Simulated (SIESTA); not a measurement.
SIESTA run on a defect of Ba (1 atoms in the cell): self-consistent single point.

Computed with GGA PBE, numerical atomic orbitals TZP, PseudoDojo PBE standard norm-conserving potentials (rewritten from UPF to PSML) (SIESTA 5.4.2).

The change in words: 2 x 1 x 1 supercell, one Ba atom taken out, nothing relaxed; kgrid.MonkhorstPack: 9 9 9 → 5 9 9. Reference geometry:
```yaml
crystal:
  lattice:
    - [-2.49745, 2.49745, 2.49745]
    - [2.49745, -2.49745, 2.49745]
    - [2.49745, 2.49745, -2.49745]
  atoms:
    - { symbol: Ba, position: [0.00000, 0.00000, 0.00000] }
```

Reference input (self-consistent single point, DFT, GGA PBE, numerical atomic orbitals TZP, PseudoDojo PBE standard norm-conserving potentials (rewritten from UPF to PSML)): XC.functional = GGA; XC.authors = PBE; potentials = PseudoDojo PBE standard; PAO.BasisSize = TZP; PAO.EnergyShift = 0.01 Ry; MeshCutoff = 350 Ry; kgrid.MonkhorstPack = 9 9 9; OccupationFunction = MP; OccupationMPOrder = 0; ElectronicTemperature = 0.1 eV; MaxSCFIterations = 150; SCF.Mixer.Method = Pulay. This run's input differs from it in these lines:

```diff
@@ -9,7 +9,7 @@
 %endblock ChemicalSpeciesLabel
-LatticeConstant              4.325710 Ang
+LatticeConstant              8.651421 Ang
 %block LatticeVectors
-    -0.577350308    0.577350308    0.577350308
-     0.577350308   -0.577350308    0.577350308
-     0.577350308    0.577350308   -0.577350308
+    -0.577350241    0.577350241    0.577350241
+     0.288675121   -0.288675121    0.288675121
+     0.288675121    0.288675121   -0.288675121
 %endblock LatticeVectors
@@ -17,3 +17,3 @@
 %block AtomicCoordinatesAndAtomicSpecies
-     0.000000000    0.000000000    0.000000000  1
+    -4.719496510    4.719496510    4.719496510  1
 %endblock AtomicCoordinatesAndAtomicSpecies
@@ -26,3 +26,3 @@
 %block kgrid.MonkhorstPack
-    9   0   0  0.0
+    5   0   0  0.0
     0   9   0  0.0
```

The program printed (abridged):

```
        iscf     Eharris(eV)        E_KS(eV)     FreeEng(eV)     dDmax    Ef(eV) dHmax(eV)
   scf:    1     -758.306429     -759.457414     -759.464754  0.915340 -1.813110  2.099816
   scf:    2     -759.487154     -759.472425     -759.479893  0.030058 -1.843939  1.821396
   scf:    3     -759.548885     -759.515652     -759.523523  0.169733 -2.039499  0.064930
   scf:    4     -759.515905     -759.515832     -759.523648  0.017166 -2.045123  0.138357
   scf:    5     -759.516353     -759.516115     -759.523912  0.013569 -2.030462  0.022500
   scf:    6     -759.516156     -759.516138     -759.523923  0.005146 -2.029258  0.006398
   scf:    7     -759.516134     -759.516136     -759.523924  0.001269 -2.030353  0.001776
   scf:    8     -759.516137     -759.516136     -759.523924  0.000280 -2.030099  0.000042
mix: Pulay -- inversion failed, > SVD [rank/size] 4 / 7
   scf:    9     -759.516136     -759.516136     -759.523924  0.000004 -2.030099  0.000007
SCF Convergence by DM+H criterion
max |DM_out - DM_in|         :     0.0000037467
max |H_out - H_in|      (eV) :     0.0000065994
SCF cycle converged after 9 iterations

Using DM_out to compute the final energy and forces

siesta: E_KS(eV) =             -759.5161

siesta: E_KS - E_eggbox =      -759.5161

siesta: Atomic forces (eV/Ang):
     1    0.000000    0.000000    0.000000
   Tot    0.000000    0.000000    0.000000
   Max    0.000000
   Res    0.000000    sqrt( Sum f_i^2 / 3N )
   Max    0.000000    constrained

Stress tensor Voigt[x,y,z,yz,xz,xy] (kbar):      -15.91      -13.80      -13.80       23.67       -0.04       -0.04
(Free)E + p*V (eV/cell)     -758.3956
Target enthalpy (eV/cell)     -759.5239

siesta: Program's energy decomposition (eV):
siesta: FreeEng =      -759.523924

siesta: Stress tensor (static) (eV/Ang**3):
siesta:    -0.009931   -0.000026   -0.000026
siesta:    -0.000026   -0.008616    0.014773
siesta:    -0.000026    0.014773   -0.008616

siesta: Cell volume =        124.617890 Ang**3

siesta: Pressure (static):
siesta:                Solid            Molecule  Units
siesta:           0.00009862          0.00009862  Ry/Bohr**3
siesta:           0.00905465          0.00905465  eV/Ang**3
siesta:          14.50714974         14.50714974  kBar
```

The run converged in 9 iterations. Against the reference run the free energy rises by 448 meV/atom. With one of two atoms taken out, half of the sites are empty, so this is no energy of an isolated vacancy.

The starting cell has typed, rounded lattice constants, without a prior relaxation at this level. Its lattice was rescaled by up to half a per cent. The basis holds only s and p functions on Ba. It lacks the 5d functions that matter for bonding in barium metal, so energies and pressures can be well off.
